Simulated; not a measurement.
The slab is alpha-Al2O3(0001), fully hydroxylated, (sqrt3 x sqrt3)R30 cell, 3 oxygen layers, lowest OH layer fixed; cell 8.3 x 8.3 Å at 120°; about 4 Å thick over the host's atoms, 18 atoms held. The numbers are results of PBE-D3(BJ) (plane waves to 420 eV, PAW), not measurements. k mesh 1 x 1 x 1. The slab states were run without spin polarisation. Results hold for this slab, coverage and mesh. All energies are electronic energies at 0 K, without vibrations. Each state was relaxed from one prepared geometry.

One H2O a cell is brought to the surface left by an earlier step (GeH4 exchanges a ligand with a surface O-H group and H2 forms), after H2 has left. Relaxed result near the molecule:

| atom | x (Å) | y (Å) | z (Å) |
|---|---|---|---|
| O(0) | -6.409 | 5.438 | 6.151 |
| O(1) | -1.673 | 2.807 | 6.220 |
| O(2) | -4.103 | 6.968 | 6.196 |
| O(3) | -3.894 | 4.208 | 6.230 |
| O(5) | -1.562 | 0.040 | 6.165 |
| O(6) | -1.585 | 5.417 | 6.178 |
| O(7) | -4.008 | 1.285 | 6.174 |
| Al(9) | -2.424 | 1.386 | 5.287 |
| Al(10) | -4.787 | 5.533 | 5.315 |
| H(48) | -6.419 | 5.260 | 7.101 |
| H(49) | -0.693 | 2.806 | 6.134 |
| H(53) | -1.386 | 0.316 | 7.089 |
| H(54) | -1.516 | 4.953 | 7.024 |
| H(55) | -4.508 | 2.121 | 6.150 |
| Ge(a0) | -3.886 | 4.142 | 8.015 |
| H(a2) | -5.029 | 5.029 | 8.541 |
| H(a3) | -2.547 | 4.664 | 8.586 |
| H(a4) | -4.089 | 2.684 | 8.454 |
| O(b0) | -1.185 | 1.443 | 8.562 |
| H(b1) | -1.474 | 2.100 | 7.876 |
| H(b2) | -1.974 | 1.299 | 9.107 |

What is the adsorption energy against the free H2O and the slab before, and how much of it is dispersion?

-0.60 eV (negative: bound); the D3 term gives -0.19 eV of it. Its closest contacts to the rest of the cell: H(b1)...O(1) 1.81 Å, O(b0)...H(53) 1.87 Å, H(b1)...H(53) 1.95 Å.
